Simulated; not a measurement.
## KZnF3, response to strain

Base system: KZnF3 in the cubic perovskite structure (space group Pm-3m, No. 221; a = 4.0523 Å). Axes: x, y, z lie along the cube axes.

Strains are applied to the cell and any free atomic positions relax; under biaxial strain the out-of-plane vector relaxes too.

The values are results of PBEsol (PAW, spin-orbit coupling left out), not measurements.

Notes on the quantities. energy relative to the base: free energy F.

| variant | energy relative to the base | smallest direct gap | band gap | ratio −ε⊥/ε∥ |
|---|---|---|---|---|
| base | 0 meV/atom | 5.52 eV | 3.71 eV | – |
| biaxial strain +0.50 %, plane normal [111], relaxed out of plane | +0.3 meV/atom | 5.46 eV | 3.69 eV | – |
| biaxial strain +1.00 %, plane normal [111], relaxed out of plane | +1.1 meV/atom | 5.39 eV | 3.68 eV | 0.90 |
| biaxial strain +1.50 %, plane normal [111], relaxed out of plane | +2.4 meV/atom | 5.32 eV | 3.66 eV | 0.89 |
| biaxial strain +2.00 %, plane normal [111], relaxed out of plane | +4.2 meV/atom | 5.25 eV | 3.65 eV | 0.88 |
| biaxial strain +2.50 %, plane normal [111], relaxed out of plane | +6.4 meV/atom | 5.18 eV | 3.63 eV | 0.88 |

Stability against distortions was not tested. Many cubic perovskites are stable only at high temperature; tilts and polar distortions were not tested.
